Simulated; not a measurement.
Subject: the surface energy of the Ru(0001) slab, the mean of its two faces. Reaction: 4 Ru (hcp) → cell A.

Cell A: a slab of Ru (hcp, P6₃/mmc) cut along (0001), 4 atoms, hexagonal cell of 2.72 Å (6.4 Å²), symmetry P-3m1, 6.3 Å thick under 16 Å of vacuum, in-plane vectors held at the crystal's; planes from bottom to top: Ru × 4; all atoms within 0.5 Å of the crystal's sites, so no reconstruction; spin state with PBE: run without spin, k-point mesh 20×20×1.
```
CELL_PARAMETERS angstrom
      2.72194     0.00000     0.00000
      1.36097     2.35727     0.00000
      0.00000     0.00000    22.46622
ATOMIC_POSITIONS crystal
  Ru 0.66667 0.66667 0.35977
  Ru 0.00000 0.00000 0.45188
  Ru 0.66667 0.66667 0.54812
  Ru 0.00000 0.00000 0.64023
```

Reference: Ru (hcp, P6₃/mmc), 2 atoms in the cell, a perfect crystal on lattice vectors that match the other cells'; spin state with PBE: run without spin, k-point mesh 20×20×11 on the run's own vectors.

All numbers come from an electronic-structure code, plane waves with PAW, the program's default PAW set, cutoff 420 eV, 500 eV for r2SCAN. The structures are at rest with PBE, within the held lattices; other levels are single points on them. Neutral cells; Fermi-Dirac smearing of at most 0.10 eV in the solids, energies taken to zero width. The lattices are those relaxed with PBE, so at other levels the solids can be strained, which adds to the spread. A dispersion term (D3(BJ), or D4 for r2SCAN) was computed beside these levels and is taken off wherever the name lacks it. Static lattices, no vibrational contributions. No correction for cell size.

### Question
Give the value at the level r2SCAN.

### Answer
2.86 J/m², for 4 Ru (hcp) → cell A.

### Question
What do PBE+D3(BJ) and r2SCAN+D4 give, and how wide is the spread of these two and r2SCAN?

### Answer
```tsv
Functional	value (J/m²)	less r2SCAN
PBE+D3(BJ)	3.45	0.59
r2SCAN+D4	3.10	0.24
```

These three levels span 0.59 J/m², from r2SCAN (2.86) to PBE+D3(BJ) (3.45).
